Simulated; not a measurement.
Worked example: zone-centre phonon calculation of Ti2H (P1, 6 atoms in the cell).

Method: LDA (PW92), PAW files made with PBE (plane waves).

```yaml
crystal:
  lattice:
    - [4.22920, 0.00000, 0.00000]
    - [0.00000, 4.22920, 0.00000]
    - [0.00000, 0.00000, 4.22920]
  atoms:
    - { symbol: Ti, position: [0.25500, 0.74848, 0.25423] }
    - { symbol: Ti, position: [0.74771, 0.75199, 0.74684] }
    - { symbol: Ti, position: [0.74368, 0.25479, 0.25198] }
    - { symbol: Ti, position: [0.24889, 0.25135, 0.74758] }
    - { symbol: H, position: [0.00196, 0.00233, 0.99603] }
    - { symbol: H, position: [0.50277, 0.49106, 0.50333] }
```

Reference input (self-consistent single point, DFT, PBEsol, plane waves, PAW files made with PBE): basis.ecutwfc = 420 eV; kpoints.mp_grid.grid = 5 5 5; hamiltonian.xc = pbesol; hamiltonian.pseudopotentials = {kind: paw} (the program's default PAW files); scf.occupations.method = fermi_dirac; scf.occupations.width = 0.1 eV. This run's input differs from it in these lines:

Input:
```diff
@@ -17,3 +17,3 @@
 hamiltonian:
-  xc: pbesol
+  xc: lda
   pseudopotentials: { paw: { folder: ./paw }, kind: paw }
@@ -21,6 +21,4 @@
   occupations: { method: fermi_dirac, width: 0.1 }
-output:
-  forces: true
-  eigenvalues: true
-  stress: true
+phonons:
+  method: dfpt
```

Output (repeated stretches shortened):

```
SCF iter   1: F=—  HF=-9835.717056 eV  |F-HF|=—  |Δ(HF+E_count)|=         —  Δρ=8.49e-2  dr2=5.30e0  ethr=3.10e-3  ⟨swp⟩=4.1  Hψ=6522  notcnv=0
all-band conjugate gradients solve this SCF's bands
preconditioner: auto → Kerker (q_TF=auto, 2.546 Å⁻¹)
SCF iter   2: F=—  HF=-9834.227315 eV  |F-HF|=—  |Δ(HF+E_count)|=    1.49e0  Δρ=3.46e-2  dr2=9.73e-1  ethr=3.10e-3  ⟨swp⟩=3.5  Hψ=11835  notcnv=0
   [... lines left out ...]
SCF iter   8: F=—  HF=-9833.880087 eV  |F-HF|=—  |Δ(HF+E_count)|=   9.49e-9  Δρ=2.80e-6  dr2=6.75e-9  ethr=1.33e-10  ⟨swp⟩=2.2  Hψ=3693  notcnv=0  defer=3
SCF iter   9: F=—  HF=-9833.880087 eV  |F-HF|=—  |Δ(HF+E_count)|=   1.61e-9  Δρ=6.06e-7  dr2=1.88e-10  ethr=1.35e-11  ⟨swp⟩=2.8  Hψ=3936  notcnv=0  defer=3
SCF iter  10: F=—  HF=-9833.880087 eV  |F-HF|=—  |Δ(HF+E_count)|=  4.73e-11  Δρ=1.50e-7  dr2=1.36e-11  ethr=1.00e-12  ⟨swp⟩=5.5  Hψ=8686  notcnv=0
SCF iter  11: F=-9833.880087 eV  HF=-9833.880087 eV  |F-HF|=3.64e-12  |Δ(HF+E_count)|=  3.64e-12  Δρ=5.60e-8  dr2=1.50e-12  ethr=1.00e-12  ⟨swp⟩=4.7  Hψ=7668  notcnv=0
SCF 1 converged in 11 iterations: F = -9833.880087 eV  dr2 = 1.50e-12
DFPT response loops at Γ: preconditioner auto → Kerker (q_TF=auto, 2.546 Å⁻¹) (partly filled bands, converged f_vac=0.000) …
phonon interpolation: 6 periodic images of 4 blocks of the force constants (a block to an ordered pair of atoms and a translation) lie up to 7.06e-3 Å farther …
Free energy (F): -9833.880087 eV
Internal energy: -9833.677380 eV  (E = F + TS)
E sigma→0 (E₀):  -9833.778734 eV
Entropy (-TS):   -0.202708 eV (-33.785 meV/atom)
Fermi energy:    11.978251 eV
   [... lines left out ...]
  ASR residual: 6.556e-4 → 0.000e0 eV/Å²; symmetrization residual: 3.633e-7 eV/Å²
  ASR residual per site (eV/Å²): 6.56e-4 6.53e-4 6.44e-4 6.46e-4 1.47e-6 1.72e-6
  Γ frequencies (cm⁻¹): 0.00 0.00 0.00 155.40 156.03 157.37 168.98 169.96 189.06 192.18 194.11 353.50 1256.64 1294.85 1347.25 1414.99 1462.36 1559.95
  non-analytic LO–TO correction: not included (Born effective charges unavailable; polar crystals: no LO–TO splitting at Γ)
```

The run converged in 11 iterations. 

Summary of the result:
- Free energy E − TS (on the zero of these files): -9833.8801 eV
- Fermi level (on the code's own zero): 11.98 eV
- Zone-centre frequencies (cm⁻¹; negative means imaginary): 0, 0, 0, 155, 156, 157, 169, 170, 189, 192, 194, 354, 1257, 1295, 1347, 1415, 1462, 1560

The starting cell comes from a database of computed structures (which also holds hypothetical and non-ambient phases and stackings), without a prior relaxation at this level. Its atoms were displaced at random from the sites of space group no. 224, so forces remain on them (up to 0.71 eV/Å in the PBEsol reference run). The frequencies therefore give the curvature of the energy at this displaced geometry, not the vibrations of the crystal about its equilibrium. Spin polarisation is off.

Cost on one core of a shared machine: roughly 3 min.
